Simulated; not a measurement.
Unnamed-code run on W2C (P1, 3 atoms in the cell): self-consistent single point.

Computed with PBE (plane waves, PAW; the unnamed code).

The change in words: atoms moved at random. Reference geometry:
```xyz
3
Lattice="3.0983 0.0000 0.0000 -1.5491 2.6832 0.0000 0.0000 0.0000 4.7215" Properties=species:S:1:pos:R:3 pbc="T T T"
W      0.0000     1.7888     3.5238
W      1.5491     0.8944     1.1977
C      0.0000     0.0000     0.0000
```

Reference input (self-consistent single point, DFT, PBE, plane waves, default PAW files): kpoints.mp_grid.grid = 12 12 7; hamiltonian.xc = pbe; hamiltonian.pseudopotentials = {kind: paw} (the program's default PAW files); scf.occupations.method = fermi_dirac; scf.occupations.width = 0.1 eV. This run's input differs from it in these lines:

Unnamed-code input:
```diff
@@ -7,5 +7,5 @@
   atoms:
-    - { symbol: W, position: [0.333333, 0.666667, 0.746330] }
-    - { symbol: W, position: [0.666667, 0.333333, 0.253670] }
-    - { symbol: C, position: [0.000000, 0.000000, 0.000000] }
+    - { symbol: W, position: [0.331945, 0.659020, 0.737435] }
+    - { symbol: W, position: [0.672466, 0.342765, 0.243033] }
+    - { symbol: C, position: [-0.004411, -0.001785, 0.019532] }
 kpoints:
```

Log, with long lists cut:

```
SCF iter   1: F=—  HF=-21020.304857 eV  |F-HF|=—  |Δ(HF+E_count)|=         —  Δρ=5.06e-3  dr2=4.98e-3  ethr=1.77e-3  ⟨swp⟩=5.2  Hψ=46706  notcnv=0
all-band conjugate gradients solve this SCF's bands
preconditioner: auto → none
SCF iter   2: F=—  HF=-21020.305551 eV  |F-HF|=—  |Δ(HF+E_count)|=   6.94e-4  Δρ=3.01e-3  dr2=2.10e-3  ethr=1.56e-5  ⟨swp⟩=1.0  Hψ=14183  notcnv=0
SCF iter   3: F=—  HF=-21020.306034 eV  |F-HF|=—  |Δ(HF+E_count)|=   4.82e-4  Δρ=6.84e-4  dr2=5.67e-4  ethr=6.57e-6  ⟨swp⟩=2.0  Hψ=14203  notcnv=0
SCF iter   4: F=—  HF=-21020.305908 eV  |F-HF|=—  |Δ(HF+E_count)|=   1.26e-4  Δρ=1.74e-4  dr2=1.43e-5  ethr=1.77e-6  ⟨swp⟩=2.0  Hψ=14198  notcnv=0
SCF iter   5: F=—  HF=-21020.305909 eV  |F-HF|=—  |Δ(HF+E_count)|=   1.26e-6  Δρ=6.89e-5  dr2=5.12e-7  ethr=4.47e-8  ⟨swp⟩=2.2  Hψ=15339  notcnv=0
SCF iter   6: F=-21020.305910 eV  HF=-21020.305910 eV  |F-HF|=2.51e-9  |Δ(HF+E_count)|=   7.16e-7  Δρ=9.26e-6  dr2=2.12e-8  ethr=3.13e-10  ⟨swp⟩=6.0  Hψ=44419  notcnv=0
SCF 1 converged in 6 iterations: F = -21020.305910 eV  dr2 = 2.12e-8
Free energy (F): -21020.305910 eV
Internal energy: -21020.256977 eV  (E = F + TS)
E sigma→0 (E₀):  -21020.281444 eV
Entropy (-TS):   -0.048933 eV (-16.311 meV/atom)
Fermi energy:    20.655218 eV
--- Forces (eV/Å), atoms counted from 1 ---
  atom   1  W     -0.10237432     0.13618592     1.02704672
  atom   2  W     -0.13310583    -0.36442266     0.95674859
  atom   3  C      0.23548445     0.22823670    -1.98386977
--- Stress (GPa, compression-positive) ---
       -8.326016      -0.313022      -0.147392
       -0.313022      -6.942648      -1.493597
       -0.147392      -1.493598      -9.374691
  P = ⅓ Tr σ = -8.2145 GPa (-82.145 kbar)
  The stress holds the Pulay correction. Without it, at fixed plane waves, as pw.x and ABINIT print it: P = -8.4100 GPa
```

The run converged in 6 iterations. Against the reference run the free energy rises by 47.9 meV/atom, the pressure goes from -10.30 to -8.21 GPa and the largest force goes from 0.289 to 2.011 eV/Å.

The starting cell comes from a database of computed structures (which also holds hypothetical and non-ambient phases and stackings), without a prior relaxation at this level. Its lattice was rescaled by a random factor within 2.5 % of one. For this run, on top of that: atoms moved at random. Spin polarisation is off. With a pressure of about -8 GPa the cell is away from its equilibrium volume at this level. Forces in this geometry exceed 1 eV/Å. The unnamed code's pressure includes its estimate of the finite-basis (Pulay) stress.
